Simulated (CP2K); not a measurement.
# Convergence test for PtSe2 (P1, 3 atoms in the cell)

```
PtSe2
1.0
    3.71731     0.00000     0.00000
   -1.85865     3.21929     0.00000
    0.00000     0.00000     5.82007
Pt Se
1 2
Cartesian
 -0.04359   0.00590   0.00382
  1.86883   1.04041   4.50754
  0.03341   2.17297   1.30872
```

Level of theory: LDA (Pade form), GPW, DZVP-MOLOPT-SR-GTH basis, GTH-PADE potentials (GTH_POTENTIALS) in CP2K.

The starting cell comes from a database of computed structures (which also holds hypothetical and non-ambient phases and stackings), without a prior relaxation at this level. Its atoms were displaced at random from the sites of space group no. 164. Spin-orbit coupling is off. Values carry the incompleteness of an atom-centred basis. In the base run, with a pressure of about -5 GPa the cell is away from its equilibrium volume at this level. Another mesh or the band path of this cell gives a smaller gap, so this value is not converged in the mesh.

Held fixed: CUTOFF = 500 Ry; REL_CUTOFF = 50 Ry; XC_FUNCTIONAL = PADE; Pt/BASIS_SET = DZVP-MOLOPT-SR-GTH; Pt/POTENTIAL = GTH-PADE-q18; Se/BASIS_SET = DZVP-MOLOPT-SR-GTH; Se/POTENTIAL = GTH-PADE-q6; METHOD = GPW; EPS_DEFAULT = 1e-10; NGRIDS = 5; SCF_GUESS = ATOMIC; EPS_SCF = 1e-06; MAX_SCF = 100; ADDED_MOS = 6; MIXING/METHOD = BROYDEN_MIXING; MIXING/ALPHA = 0.3; MIXING/NBUFFER = 10; MIXING/BETA = 1 1/bohr.

One setting was refined from run 1 to run 13; energies are per atom, relative to the last run.

| run | ΔF (meV/atom) | pressure (GPa) | largest force (eV/Å) | gap on the mesh (eV) | k-points | iterations |
|---|---|---|---|---|---|---|
| 1 | 2698.0 | 8.94 | 1.678 | 1.593 | 1 | 15 |
| 2 | -202.3 | -8.20 | 1.632 | 1.226 | 4 | 14 |
| 3 | -22.5 | -5.02 | 1.031 | 0.679 | 10 | 14 |
| 4 | -2.2 | -5.06 | 0.980 | 0.595 | 20 | 14 |
| 5 | 2.1 | -4.97 | 0.992 | 0.677 | 38 | 14 |
| 6 | 1.08 | -4.94 | 0.994 | 0.614 | 56 | 14 |
| 7 | 0.34 | -4.96 | 0.994 | 0.393 | 99 | 14 |
| 8 | 0.00 | -4.98 | 0.995 | 0.457 | 162 | 14 |
| 9 | 0.00 | -4.98 | 0.996 | 0.367 | 304 | 14 |
| 10 | 0.00 | -4.98 | 0.996 | 0.287 | 364 | 14 |
| 11 | 0.00 | -4.98 | 0.996 | 0.349 | 788 | 14 |
| 12 | 0.00 | -4.98 | 0.996 | 0.309 | 1154 | 14 |
| 13 | 0.00 | -4.98 | 0.996 | 0.282 | 2202 | 14 |

The setting refined was KPOINTS/SCHEME, over default (one k-point), MONKHORST-PACK 2 2 1, MONKHORST-PACK 3 3 2, MONKHORST-PACK 4 4 2, MONKHORST-PACK 5 5 3, MONKHORST-PACK 6 6 3, MONKHORST-PACK 7 7 4, MONKHORST-PACK 8 8 5, MONKHORST-PACK 10 10 6, MONKHORST-PACK 11 11 6, MONKHORST-PACK 14 14 8, MONKHORST-PACK 16 16 9, MONKHORST-PACK 20 20 11 (with GAMMA_CENTERED moved along).
